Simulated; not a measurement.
The parent structure is MoS2 in the 3R-MoS2 type structure (space group R3m, No. 160; layered, stacked along the Cartesian z axis).

```xyz
3
Lattice="1.5766 0.9102 5.9971 -1.5766 0.9102 5.9971 0.0000 -1.8204 5.9971" Properties=species:S:1:pos:R:3 pbc="T T T"
Mo     0.0000     0.0000     0.0003
S      0.0000     0.0000    13.5573
S      0.0000     0.0000    10.4302
```

Cartesian axes are those of the cell as printed.

(Cell as relaxed with PBE-D3(BJ).)

Levels (PAW): PBE-D3(BJ) (420 eV, no spin-orbit coupling); PBEsol-D3(BJ) (420 eV, no SOC).

Each level relaxes its own structure.

```tsv
base	PBE-D3(BJ)	PBEsol-D3(BJ)
volume per atom	17.21 Å³	16.21 Å³
lattice parameter a	5.959 bohr	5.888 bohr
band gap	0.77 eV	0.50 eV
```

Modification: the symmetric strain tensor [0.0014 0.0150 -0.0077; 0.0150 -0.0029 0.0016; -0.0077 0.0016 0.0018], atoms relaxed at fixed cell.

```csv
quantity,PBE-D3(BJ),PBEsol-D3(BJ)
"stress (xx, yy, zz, yz, xz, xy; compression positive)","(-0.14, 0.82, -0.07, -0.05, 0.16, -2.59) GPa","(-0.17, 0.91, -0.11, -0.09, 0.30, -2.83) GPa"
smallest direct gap,1.76 eV,1.85 eV
```

PBE-D3(BJ)'s smallest direct gap lies 0.096 eV below PBEsol-D3(BJ)'s. Neither level is exact; PBEsol-D3(BJ) is the comparison here, not a measurement.

Whether these cells are dynamically stable was not tested.
